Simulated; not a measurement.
Pt on the 1x1 (111) surface of fcc Ni, ferromagnetic, one in a 2x2 cell, started at the site 'hollow Ni-Ni-Ni over Ni at depth 4.0 Å'

These are PBE (plane waves to 420 eV, PAW) values and carry that method's errors.

Set-up: 17 atoms, 6.0 Å thick at the start under the adsorbate (thin: gaps and levels are the slab's own); mesh 7x7x1; 0.1 eV smearing; dipole correction on; 8 atoms held, the rest relaxed; symmetry of the start imposed; spin-polarised, no spin-orbit, no U, no dispersion correction. At the end it is bonded to 3 Ni. In PBE it is, or lies within 0.03 eV of, the lowest of the starts that converged.

The adsorption energy against an atom of fcc Pt is 0.98 eV, the work function of the top face is 4.44 eV and the change of the work function comes out as -0.64 eV. The change of the step from the bottom to the top vacuum level, against the clean slab comes out as -0.63 eV and the energy released by relaxation comes out as 0.53 eV. The height of the binding atom over the mean of the host atoms within 0.3 Å of the top one is 1.897 Å. The magnetic moment of the cell is 11.20 μB. The nearest host atoms of the binding atom comes out as Ni at 2.42 Å, Ni at 2.42 Å, Ni at 2.42 Å and the largest move of a host atom comes out as 0.08 Å. The cost comes out as around 10 core-minutes (rough).

A negative adsorption energy means that the adsorbate is more stable on the surface than in its reference.
